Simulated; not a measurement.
**What 3 layers does to TaS2**

Start from TaS2 (space group R3m, No. 160; a = 3.301 Å, c = 17.877 Å (hexagonal axes); a cell from a computed database, its experimental status unchecked; layered, stacked along the Cartesian z axis).

Now apply this change: a free-standing slab of 3 layers (9 atoms, 3 a layer) is cut normal to the stacking axis, with 15 Å of vacuum and the in-plane cell relaxed.

Method: PBE-D3(BJ), PAW, cutoff 420 eV, no spin-orbit coupling, earlier PAW set. k-mesh 16×16×1 (Γ-centred); smearing 0.05 eV (Fermi–Dirac), for the changed cell.

| quantity | base | changed | shift |
|---|---|---|---|
| layer's space group (with vacuum) | – | P3m1 (No. 156) | – |
| shortest interatomic distance | 246.5 pm | 246.6 pm | +0.03 pm |
| band gap | zero | zero | – |
| excess energy per area of both faces (slab less bulk energy over the cell's area: twice a surface energy) (uncertain by up to 0.2 J/m²) | – | 0.6 J/m² | – |
| thickness between the outermost nuclei | – | 15.07 Å | – |
| in-plane lattice parameter a | 330.1 pm | 330.5 pm | +0.4 pm |

Final structure:

```yaml
crystal:
  lattice:
    - [3.30463, 0.00000, 0.00000]
    - [1.65232, 2.86189, 0.00000]
    - [0.00000, 0.00000, 30.05205]
  atoms:
    - { symbol: S, position: [0.33300, 0.33350, 0.24919] }
    - { symbol: Ta, position: [0.99967, 0.00017, 0.30148] }
    - { symbol: S, position: [0.33300, 0.33350, 0.35350] }
    - { symbol: S, position: [0.99967, 0.00017, 0.44790] }
    - { symbol: Ta, position: [0.66633, 0.66683, 0.49991] }
    - { symbol: S, position: [0.99967, 0.00017, 0.55209] }
    - { symbol: S, position: [0.66633, 0.66683, 0.64643] }
    - { symbol: Ta, position: [0.33300, 0.33350, 0.69839] }
    - { symbol: S, position: [0.66633, 0.66683, 0.75081] }
```

The excess energy carries the mismatch between the slab's and the bulk's meshes. Stability against distortions was not tested. The final runs are not spin-polarised. An odd electron count without spin: TaS2. TaS2 has a high density of states at the Fermi level and may be magnetic at this level.
